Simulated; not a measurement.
We consider cubic perovskite KMgF₃, described by LDA (plane waves, PAW).

Run with plane-wave cutoff 520 eV, 8×8×8 k mesh, Fermi–Dirac smearing 0.01 eV, scalar-relativistic PAW data made under PBE.

Results at a series of volumes:

| V (Å³/atom) | E − E_lowest (meV/atom) | P (GPa) |
|---|---|---|
| 11.222 | 13.01 | 6.15 |
| 11.461 | 5.57 | 3.87 |
| 11.700 | 1.35 | 1.83 |
| 11.938 | 0.00 | 0.01 |
| 12.177 | 1.22 | -1.62 |
| 12.416 | 4.75 | -3.08 |
| 12.655 | 10.34 | -4.39 |

Problem. Estimate the bulk modulus from the pressures at 11.700 and 12.177 Å³/atom, and compare it with a fit to all energies.

Solution. B = −V dP/dV. Between V = 11.700 and 12.177 Å³/atom, dP/dV = (-1.62 − (1.83))/(12.177 − 11.700) = -7.23 GPa per Å³/atom; at the midpoint 11.938 Å³/atom this gives B ≈ 86.3 GPa. The third-order Birch–Murnaghan fit gives V0 = 11.940 Å³/atom, B0 = 86.2 GPa, B′ = 4.5, which lies within 1 % of that estimate.

Measured, for comparison: bulk modulus 75.1 GPa (room temperature, not corrected to a static lattice, sources range from 71.2 to 75.1; as tabulated in Vaitheeswaran et al. (2007), arXiv:cond-mat/0703621); equilibrium volume per atom 12.70 Å³/atom (room temperature, not corrected to a static lattice; as tabulated in Vaitheeswaran et al. (2007), arXiv:cond-mat/0703621). Computed less measured: bulk modulus +15 % (+15 % to +21 % over the range), equilibrium volume per atom -6.0 %.

Note: the relaxation could not lower the start's symmetry, so the cell can be a saddle point above a distorted one.

Computed values are for the static lattice.
